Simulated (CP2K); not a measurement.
# How far to go with the k-point mesh: Br (Cm, 4 atoms in the cell)

```xyz
4
Lattice="4.0054 0.0000 0.0000 -1.5150 3.7078 0.0000 0.0000 0.0000 8.6938" Properties=species:S:1:pos:R:3 pbc="T T T"
Br     2.1442     3.1924     7.7788
Br     1.5914     2.3693     3.3819
Br     0.8990     1.3385     5.3119
Br     0.3462     0.5154     0.9650
```

Computed with PBE, GPW, DZVP-MOLOPT-SR-GTH basis, GTH-PBE potentials (GTH_POTENTIALS) (CP2K 2026.2).

Base settings: CUTOFF = 400 Ry; REL_CUTOFF = 40 Ry; SMEAR/METHOD = FERMI_DIRAC; ELECTRONIC_TEMPERATURE = 232.09 K; KPOINTS/SCHEME = MACDONALD 3 3 2 0 0 0.25; XC_FUNCTIONAL = PBE; Br/BASIS_SET = DZVP-MOLOPT-SR-GTH-q7; Br/POTENTIAL = GTH-PBE-q7; METHOD = GPW; EPS_DEFAULT = 1e-10.

The second cell is the first with its lattice scaled by 0.98.

Only quantities that move along the ladder and can be compared are tabulated.

The starting cell has typed, rounded lattice constants, without a prior relaxation at this level. Its lattice was rescaled by up to half a per cent. One atom was moved a little off its site on purpose. Values carry the incompleteness of an atom-centred basis. In the base run, with a pressure of about 4 GPa the cell is away from its equilibrium volume at this level. In the base run, forces exceed 1 eV/Å.

Steps (KPOINTS/SCHEME): MACDONALD 2 2 1 0.25 0.25 0; MONKHORST-PACK 3 3 1; MACDONALD 3 3 2 0 0 0.25; MACDONALD 4 4 2 0.125 0.125 0.25; MACDONALD 5 5 2 0 0 0.25; MONKHORST-PACK 5 5 3; MACDONALD 6 6 3 0.08333333333 0.08333333333 0; MONKHORST-PACK 7 7 3; MACDONALD 8 8 4 0.0625 0.0625 0.125; MACDONALD 9 9 4 0 0 0.125; MACDONALD 10 10 5 0.05 0.05 0; MACDONALD 12 12 5 0.04166666667 0.04166666667 0; MACDONALD 13 13 6 0 0 0.08333333333; MACDONALD 14 14 6 0.03571428571 0.03571428571 0.08333333333; MACDONALD 16 16 7 0.03125 0.03125 0; MACDONALD 17 17 8 0 0 0.0625; MACDONALD 19 19 8 0 0 0.0625.

Task: What is the coarsest KPOINTS/SCHEME that holds the free energy within 5 meV/atom of the last step, with all finer ones?

Result: MACDONALD 3 3 2 0 0 0.25; the step before is off by 32 meV/atom.

Task: What is the coarsest KPOINTS/SCHEME that holds the pressure within 0.1 GPa of the last step, with all finer ones?

Result: MACDONALD 3 3 2 0 0 0.25; the step before is off by 0.28 GPa.

Task: What is the coarsest KPOINTS/SCHEME that holds the forces within 0.01 eV/Å of the last step, with all finer ones?

Result: MACDONALD 4 4 2 0.125 0.125 0.25; the step before is off by 0.015 eV/Å.

| KPOINTS/SCHEME | free energy less the last step's (meV/atom) | energy of the compressed cell less the first (meV/atom) | pressure (GPa) | largest difference of a force vector from the last step's (eV/Å) | gap on the mesh (eV) |
|---|---|---|---|---|---|
| MACDONALD 2 2 1 0.25 0.25 0 | -10.10 | 65.74 | 4.22 | 0.206 | 1.781 |
| MONKHORST-PACK 3 3 1 | -32.28 | 61.57 | 3.89 | 0.175 | 1.786 |
| MACDONALD 3 3 2 0 0 0.25 | -0.34 | 64.93 | 4.16 | 0.015 | 1.787 |
| MACDONALD 4 4 2 0.125 0.125 0.25 | 0.51 | 65.17 | 4.18 | 0.008 | 1.755 |
| MACDONALD 5 5 2 0 0 0.25 | 0.36 | 65.15 | 4.18 | 0.005 | 1.788 |
| MONKHORST-PACK 5 5 3 | 0.02 | 65.07 | 4.17 | 0.001 | 1.787 |
| MACDONALD 6 6 3 0.08333333333 0.08333333333 0 | -0.01 | 65.07 | 4.17 | 0.000 | 1.787 |
| MONKHORST-PACK 7 7 3 | -0.01 | 65.07 | 4.17 | 0.000 | 1.787 |
| MACDONALD 8 8 4 0.0625 0.0625 0.125 | 0.00 | 65.07 | 4.17 | 0.000 | 1.748 |
| MACDONALD 9 9 4 0 0 0.125 | 0.00 | 65.07 | 4.17 | 0.000 | 1.769 |
| MACDONALD 10 10 5 0.05 0.05 0 | 0.00 | 65.07 | 4.17 | 0.000 | 1.775 |
| MACDONALD 12 12 5 0.04166666667 0.04166666667 0 | 0.00 | 65.07 | 4.17 | 0.000 | 1.775 |
| MACDONALD 13 13 6 0 0 0.08333333333 | 0.00 | 65.07 | 4.17 | 0.000 | 1.748 |
| MACDONALD 14 14 6 0.03571428571 0.03571428571 0.08333333333 | 0.00 | 65.07 | 4.17 | 0.000 | 1.731 |
| MACDONALD 16 16 7 0.03125 0.03125 0 | 0.00 | 65.07 | 4.17 | 0.000 | 1.751 |
| MACDONALD 17 17 8 0 0 0.0625 | 0.00 | 65.07 | 4.17 | 0.000 | 1.736 |
| MACDONALD 19 19 8 0 0 0.0625 | 0.00 | 65.07 | 4.17 | 0.000 | 1.736 |

The gap on the mesh jumps up and down from mesh to mesh; it is no smooth measure of convergence.
